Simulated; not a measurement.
Start of a relaxation of a (10,0) BAs nanotube:

```yaml
crystal:
  lattice:
    - [22.00000, 0.00000, 0.00000]
    - [0.00000, 22.00000, 0.00000]
    - [0.00000, 0.00000, 5.87165]
  atoms:
    - { symbol: B, position: [0.74524, 0.50000, 0.66667] }
    - { symbol: As, position: [0.73324, 0.57578, 0.83333] }
    - { symbol: As, position: [0.74524, 0.50000, 0.33333] }
    - { symbol: B, position: [0.69841, 0.64415, 0.66667] }
    - { symbol: As, position: [0.64415, 0.69841, 0.83333] }
    - { symbol: B, position: [0.73324, 0.57578, 0.16667] }
    - { symbol: As, position: [0.69841, 0.64415, 0.33333] }
    - { symbol: B, position: [0.57578, 0.73324, 0.66667] }
    - { symbol: As, position: [0.50000, 0.74524, 0.83333] }
    - { symbol: B, position: [0.64415, 0.69841, 0.16667] }
    - { symbol: As, position: [0.57578, 0.73324, 0.33333] }
    - { symbol: B, position: [0.42422, 0.73324, 0.66667] }
    - { symbol: As, position: [0.35585, 0.69841, 0.83333] }
    - { symbol: B, position: [0.50000, 0.74524, 0.16667] }
    - { symbol: As, position: [0.42422, 0.73324, 0.33333] }
    - { symbol: B, position: [0.30159, 0.64415, 0.66667] }
    - { symbol: As, position: [0.26676, 0.57578, 0.83333] }
    - { symbol: B, position: [0.35585, 0.69841, 0.16667] }
    - { symbol: As, position: [0.30159, 0.64415, 0.33333] }
    - { symbol: B, position: [0.25476, 0.50000, 0.66667] }
    - { symbol: As, position: [0.26676, 0.42422, 0.83333] }
    - { symbol: B, position: [0.26676, 0.57578, 0.16667] }
    - { symbol: As, position: [0.25476, 0.50000, 0.33333] }
    - { symbol: B, position: [0.30159, 0.35585, 0.66667] }
    - { symbol: As, position: [0.35585, 0.30159, 0.83333] }
    - { symbol: B, position: [0.26676, 0.42422, 0.16667] }
    - { symbol: As, position: [0.30159, 0.35585, 0.33333] }
    - { symbol: B, position: [0.42422, 0.26676, 0.66667] }
    - { symbol: As, position: [0.50000, 0.25476, 0.83333] }
    - { symbol: B, position: [0.35585, 0.30159, 0.16667] }
    - { symbol: As, position: [0.42422, 0.26676, 0.33333] }
    - { symbol: B, position: [0.57578, 0.26676, 0.66667] }
    - { symbol: As, position: [0.64415, 0.30159, 0.83333] }
    - { symbol: B, position: [0.50000, 0.25476, 0.16667] }
    - { symbol: As, position: [0.57578, 0.26676, 0.33333] }
    - { symbol: B, position: [0.69841, 0.35585, 0.66667] }
    - { symbol: As, position: [0.73324, 0.42422, 0.83333] }
    - { symbol: B, position: [0.64415, 0.30159, 0.16667] }
    - { symbol: As, position: [0.69841, 0.35585, 0.33333] }
    - { symbol: B, position: [0.73324, 0.42422, 0.16667] }
```

Computed with PBE (plane waves to 420 eV, PAW). Mesh 1×1×6. No spin polarisation. Periodic along z alone, with about 11 Å of vacuum beside it. A hypothetical model, rolled from the flat sheet. Values not marked SOC lack spin–orbit coupling. Fermi–Dirac width 0.02 eV. Atoms and the period are free.

What does it relax into, and how much energy is released?

The free energy falls by 1.151 eV a period.

```yaml
crystal:
  lattice:
    - [22.00000, 0.00000, 0.00000]
    - [0.00000, 22.00000, 0.00000]
    - [0.00000, 0.00000, 5.84859]
  atoms:
    - { symbol: B, position: [0.74047, 0.50000, 0.66692] }
    - { symbol: As, position: [0.74053, 0.57815, 0.83308] }
    - { symbol: As, position: [0.75291, 0.50000, 0.33308] }
    - { symbol: B, position: [0.69454, 0.64135, 0.66692] }
    - { symbol: As, position: [0.64865, 0.70461, 0.83308] }
    - { symbol: B, position: [0.72870, 0.57431, 0.16692] }
    - { symbol: As, position: [0.70461, 0.64865, 0.33308] }
    - { symbol: B, position: [0.57431, 0.72870, 0.66692] }
    - { symbol: As, position: [0.50000, 0.75291, 0.83308] }
    - { symbol: B, position: [0.64135, 0.69454, 0.16692] }
    - { symbol: As, position: [0.57815, 0.74053, 0.33308] }
    - { symbol: B, position: [0.42569, 0.72870, 0.66692] }
    - { symbol: As, position: [0.35135, 0.70461, 0.83308] }
    - { symbol: B, position: [0.50000, 0.74047, 0.16692] }
    - { symbol: As, position: [0.42185, 0.74053, 0.33308] }
    - { symbol: B, position: [0.30546, 0.64135, 0.66692] }
    - { symbol: As, position: [0.25947, 0.57815, 0.83308] }
    - { symbol: B, position: [0.35865, 0.69454, 0.16692] }
    - { symbol: As, position: [0.29539, 0.64865, 0.33308] }
    - { symbol: B, position: [0.25953, 0.50000, 0.66692] }
    - { symbol: As, position: [0.25947, 0.42185, 0.83308] }
    - { symbol: B, position: [0.27130, 0.57431, 0.16692] }
    - { symbol: As, position: [0.24709, 0.50000, 0.33308] }
    - { symbol: B, position: [0.30546, 0.35865, 0.66692] }
    - { symbol: As, position: [0.35135, 0.29539, 0.83308] }
    - { symbol: B, position: [0.27130, 0.42569, 0.16692] }
    - { symbol: As, position: [0.29539, 0.35135, 0.33308] }
    - { symbol: B, position: [0.42569, 0.27130, 0.66692] }
    - { symbol: As, position: [0.50000, 0.24709, 0.83308] }
    - { symbol: B, position: [0.35865, 0.30546, 0.16692] }
    - { symbol: As, position: [0.42185, 0.25947, 0.33308] }
    - { symbol: B, position: [0.57431, 0.27130, 0.66692] }
    - { symbol: As, position: [0.64865, 0.29539, 0.83308] }
    - { symbol: B, position: [0.50000, 0.25953, 0.16692] }
    - { symbol: As, position: [0.57815, 0.25947, 0.33308] }
    - { symbol: B, position: [0.69454, 0.35865, 0.66692] }
    - { symbol: As, position: [0.74053, 0.42185, 0.83308] }
    - { symbol: B, position: [0.64135, 0.30546, 0.16692] }
    - { symbol: As, position: [0.70461, 0.35135, 0.33308] }
    - { symbol: B, position: [0.72870, 0.42569, 0.16692] }
```
